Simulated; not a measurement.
Formation energies nitrides: HSE06 from PBE

Each is the energy of the compound less that of its elements in their usual solids (graphite, black P, α-B, solid Br, I and Hg) or diatomic gases, per atom. Values in eV/atom. Rows that turn metallic or change their spin order or moment between the two levels are left out.

All numbers come from an electronic-structure code, plane waves with PAW, the program's default PAW set, cutoff 420 eV. The structures are at rest with PBE; other levels are single points on them. HSE06 runs on coarser k-point meshes, mended by the PBE difference between the two meshes. Neutral cells; Fermi-Dirac smearing of at most 0.10 eV in the solids, energies taken to zero width. The lattices are those relaxed with PBE, so at other levels the solids can be strained, which adds to the spread. A dispersion term (D3(BJ), or D4 for r2SCAN) was computed beside these levels and is taken off wherever the name lacks it. Nuclei at rest; no vibrational terms. The runs are scalar-relativistic, without spin-orbit coupling. † marks rows with a model cell or a structure that isn't matched here to a measured phase.
- The elements used as references include metals, where a hybrid on a coarse mesh is less sure (row 2; row 3; row 4; row 5; row 7; row 8). This doesn't mean that the nitrides themselves are metallic.

| system | spin state with PBE | PBE | HSE06 |
|---|---|---|---|
| 1. Si2GeN4 (spinel) † | solids without spin | -0.63 | -0.74 |
| 2. Al3GaN4 (P3m1) † | solids without spin | -1.13 | -1.26 |
| 3. LaN (zinc blende) † | solids without spin | -1.23 | -1.30 |
| 4. YN (rock salt) | solids without spin | -1.70 | -1.84 |
| 5. AlN (zinc blende) | solids without spin | -1.35 | -1.48 |
| 6. Si3N4 (Fd-3m) † | solids without spin | -0.92 | ___ |
| 7. BeSnN2 (Pna2₁) † | solids without spin | -0.31 | -0.37 |
| 8. Zr3N4 (I-43d) | solids without spin | -1.48 | -1.63 |

Problem. What does a linear fit of the HSE06 value to the PBE value predict for the withheld row, and how well does it hold?

Solution. With x = the PBE value and y = the HSE06 value, the seven complete rows give Σx = -7.83, Σy = -8.62, Σx² = 10.1857, Σxy = 11.1421. The slope is b = (nΣxy − ΣxΣy)/(nΣx² − (Σx)²) = 1.051 and the intercept a = (Σy − bΣx)/n = -0.056 eV/atom. The fitted rows themselves scatter about the line by 0.02 eV/atom (root mean square; median size 0.02), most for row 3 (0.05). For row 6, x = -0.92 gives y = -0.056 + (1.051) × (-0.92) = -1.02 eV/atom. The run itself gives -1.05 eV/atom, so the line misses by 0.03 eV/atom.
